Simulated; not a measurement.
**Worked example: self-consistent single point of a (001) slab of As (cut from a parent of space group no. 166; 6 atoms in the cell) in the unnamed code**

Method of the run: PBE (plane waves, PAW; the unnamed code).

Input:

Unnamed-code input:
```yaml
crystal:
  lattice:
    - [3.77880000, 0.00000000, 0.00000000]
    - [-1.88940000, 3.27253700, 0.00000000]
    - [0.00000000, 0.00000000, 22.34792100]
  atoms:
    - { symbol: As, position: [0.00000000, 0.00000000, 0.37047800] }
    - { symbol: As, position: [0.66666700, 0.33333300, 0.31322800] }
    - { symbol: As, position: [0.66666700, 0.33333300, 0.52862200] }
    - { symbol: As, position: [0.33333300, 0.66666700, 0.47137400] }
    - { symbol: As, position: [0.33333300, 0.66666700, 0.68677200] }
    - { symbol: As, position: [0.00000000, 0.00000000, 0.62952200] }
basis:
  ecutwfc: 420.0
kpoints:
  mp_grid:
    grid: [9, 9, 1]
hamiltonian:
  xc: pbe
  pseudopotentials:
    kind: paw
scf:
  occupations:
    method: fermi_dirac
    width: 0.1
output:
  forces: true
  eigenvalues: true
  stress: true
```

Log, with long lists cut:

```
WARN the atoms were moved onto the symmetric positions of the space group found under crystal.symmetry.tolerance 1.0e-5 (fractional …
WARN dft: RAYON_NUM_THREADS=1 ignored (pool sized by the plan → 1); use --threads N
Pseudopotentials: kind: paw
Pseudopotential: As, paw, valence charge 15
Crystal: 6 atoms, lattice volume = 276.360 Å³
Basis set: ecut = 420 eV, 5427 PW (Γ), exchange–correlation on 54×54×300 points (8 copies of the dense FFT grid, shifted against one another)
Bands: 54, of which v1, the nominal top of the filled ones, is band 45 counted from 1 (44 counted from 0)
Symmetry: 12 space group operations
Space group: P-3m1 (ITA 164), of the structure as read, at distance tolerance 6.5e-5 Å
k-points: 12 of 81
Initial density: superposition of atomic densities (neutral atoms: chi_scale 0, normalization atom), corrected by the library's trained network
Initial wavefunctions: pseudopotential atomic-orbital guess
Eigensolver: davidson
Functional: x = pbe(κ = 0.804, μ = 0.2195149727645171), c = pbe(β = 0.06672455060314922)
SCF iter   1: F=—  HF=-29136.699659 eV  |F-HF|=—  |Δ(HF+E_count)|=         —  Δρ=1.26e-3  dr2=7.75e-3  ethr=1.77e-3  ⟨swp⟩=7.2  Hψ=2511  notcnv=0
all-band conjugate gradients solve this SCF's bands
preconditioner: auto → LDOS
SCF iter   2: F=—  HF=-29136.700942 eV  |F-HF|=—  |Δ(HF+E_count)|=   1.28e-3  Δρ=9.85e-4  dr2=8.08e-3  ethr=8.61e-6  ⟨swp⟩=2.4  Hψ=1359  notcnv=0  defer=2
SCF iter   3: F=—  HF=-29136.698943 eV  |F-HF|=—  |Δ(HF+E_count)|=   2.00e-3  Δρ=3.06e-4  dr2=1.98e-3  ethr=8.61e-6  ⟨swp⟩=3.0  Hψ=1253  notcnv=0  defer=2
SCF iter   4: F=—  HF=-29136.698725 eV  |F-HF|=—  |Δ(HF+E_count)|=   2.17e-4  Δρ=6.48e-5  dr2=5.62e-5  ethr=2.20e-6  ⟨swp⟩=2.0  Hψ=732  notcnv=0  defer=2
SCF iter   5: F=—  HF=-29136.698737 eV  |F-HF|=—  |Δ(HF+E_count)|=   1.16e-5  Δρ=1.82e-5  dr2=2.24e-6  ethr=6.24e-8  ⟨swp⟩=2.0  Hψ=779  notcnv=0  defer=2
SCF iter   6: F=—  HF=-29136.698738 eV  |F-HF|=—  |Δ(HF+E_count)|=   8.02e-7  Δρ=4.21e-6  dr2=9.10e-8  ethr=1.11e-10  ⟨swp⟩=6.9  Hψ=3070  notcnv=0
SCF iter   7: F=-29136.698738 eV  HF=-29136.698738 eV  |F-HF|=5.32e-9  |Δ(HF+E_count)|=   2.69e-8  Δρ=1.28e-6  dr2=3.17e-9  ethr=1.01e-10  ⟨swp⟩=4.4  Hψ=2204  notcnv=0
SCF 1 converged in 7 iterations: F = -29136.698738 eV  dr2 = 3.17e-9
SCF converged after 7 iterations
Free energy (F): -29136.698738 eV
Harris-Foulkes:  -29136.698738 eV  (|F-HF|=5.32e-9)
Internal energy: -29136.670174 eV  (E = F + TS)
E sigma→0 (E₀):  -29136.684456 eV
Entropy (-TS):   -0.028564 eV (-4.761 meV/atom)
Fermi energy:    2.643205 eV
--- Per-component energies (eV) ---
  E_band       = -2119.969433
  E_kinetic    = 612.397908
  E_local      = -74143.702879  (includes V_loc(G=0)·N_el)
  E_nonlocal   = -4024.360712
  E_hartree    = 37255.401191
  E_xc         = -473.822281
  E_vxc        = -473.049090  (∫ρ·V_xc dr)
  E_paw        = -11007.480631  (= ΣΔE_a)
  E_vpaw       = 1397.945043  (= ΣTr[D̂ρ^β])
  E_aug_tail   = 0.000050  (compensation charges beyond the density's cutoff)
  E_ewald      = 22644.897179
  E_smearing   = -0.028564  (= −TS)
  E_closure    = 0.000000  (closes the sum)
  Σ components = -29136.698738   (vs F -29136.698738, Δ=0.00e0)
--- Forces (eV/Å), atoms counted from 1 ---
  atom   1  As     0.00000000    -0.00000000     0.28053497
  atom   2  As     0.00000000     0.00000000    -0.36173633
  atom   3  As    -0.00000000    -0.00000000     0.13227225
  atom   4  As    -0.00000000     0.00000000    -0.13227225
  atom   5  As     0.00000000    -0.00000000     0.36173633
  atom   6  As     0.00000000     0.00000000    -0.28053497
  max |Σ_I F_I| component: 2.31e-18 eV/Å
--- Stress (GPa, compression-positive) ---
       -0.195870      -0.000000       0.000000
        0.000000      -0.195870      -0.000000
       -0.000000      -0.000000       0.907391
  P = ⅓ Tr σ = 0.1719 GPa (1.719 kbar)
  The stress holds the Pulay correction. Without it, at fixed plane waves, as pw.x and ABINIT print it: P = 0.1611 GPa
--- Band table (eV; the first three rows and the last of 12) ---
  k-point 0: bands = ["-33.6163", "-33.6163", "-33.6119", "-33.6119", "-33.6080", "-33.6080", "-33.5796", "-33.5796", "-33.5785", "-33.5785", "-33.5736", "-33.5736", "-33.5556", "-33.5554", "-33.5412", "-33.5119", "-33.5119", "-33.4986", "-33.4733", [...]
  k-point 1: bands = ["-33.6161", "-33.6139", "-33.6116", "-33.6106", "-33.6079", "-33.6063", "-33.5788", "-33.5787", "-33.5778", "-33.5777", "-33.5727", "-33.5714", "-33.5554", "-33.5552", "-33.5409", "-33.5135", "-33.5118", "-33.5004", "-33.4760", [...]
  k-point 2: bands = ["-33.6156", "-33.6110", "-33.6086", "-33.6076", "-33.6075", "-33.6003", "-33.5766", "-33.5763", "-33.5759", "-33.5755", "-33.5704", "-33.5651", "-33.5546", "-33.5546", "-33.5396", "-33.5180", "-33.5121", "-33.5059", "-33.4825", [...]
  k-point 11: bands = ["-33.6127", "-33.6117", "-33.6117", "-33.5976", "-33.5976", "-33.5725", "-33.5725", "-33.5700", "-33.5700", "-33.5552", "-33.5552", "-33.5540", "-33.5537", "-33.5499", "-33.5451", "-33.5451", "-33.5290", "-33.5023", [...]
```

The run converged in 7 iterations.

The starting cell has typed, rounded lattice constants, without a prior relaxation at this level. The slab is cut from that crystal, and its faces are unrelaxed. Its lattice was rescaled by up to half a per cent. Spin polarisation is off, though cut faces can carry moments; the slab shows no gap.
